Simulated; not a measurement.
The reference is FeS$_{2}$ (space group Pnnm, No. 58; a = 4.431 Å, b = 5.401 Å, c = 3.379 Å; non-magnetic).

The values are results of r2SCAN, PAW, 500 eV (no spin-orbit coupling), not measurements.

Base values:

| Property | Value |
|---|---|
| Gap character | indirect, Γ–X (89 % along) → T |
| Density | 4.93 g/cm³ |
| Smallest direct gap | 1.66 eV |
| Band gap | 1.35 eV |

Perturbation: hydrostatic tension (pressure −1 GPa).

### Question
Estimate the effect on the gap character, density, smallest direct gap and band gap.

### Answer
The gap character remains indirect, Γ–X (89 % along) → T; the density falls by 0.03 g/cm³, from 4.93 g/cm³ to 4.90 g/cm³; the smallest direct gap decreases by 0.01 eV to 1.65 eV; the band gap decreases by 0.01 eV to 1.34 eV.

Load acts through the strain it causes; cell and atoms are relaxed under it. Stability against distortions was not tested. Starting moments died away, wholly or in part, for the base; another magnetic solution may exist. All final runs are without spin polarisation.
